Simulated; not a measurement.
Consider AgI in the rock salt structure (space group Fm-3m, No. 225; a = 6.031 Å; a model cell, its experimental status unchecked). Axes: x, y, z lie along the cube axes.

Modification: tensile biaxial strain of 1.12 % in the plane normal to [001], as in epitaxy on a mismatched substrate; the out-of-plane cell vector and the atoms relax.

Levels (PAW): PBE-D3(BJ) (420 eV, no spin-orbit coupling); HSE06 (420 eV, without spin-orbit coupling); PBE+SOC (420 eV, noncollinear with spin-orbit coupling).

At the geometry relaxed with PBE-D3(BJ), these levels gave the following band gaps, in shuffled order: (a) 0.30 eV, (b) 0.49 eV, (c) 1.61 eV.

Task: Match each gap to its level.

Result: (a) PBE+SOC; (b) PBE-D3(BJ); (c) HSE06.

Single points use the geometry relaxed with PBE-D3(BJ). HSE06 gaps are upper bounds (no full band path). The spin-orbit shifts are approximate. Spin-orbit coupling, missing from the scalar runs, can matter with I. Stability against distortions was not tested. The base started in Pnma and relaxed to Fm-3m at this level. This is not the structure that AgI has at room temperature and ambient pressure.
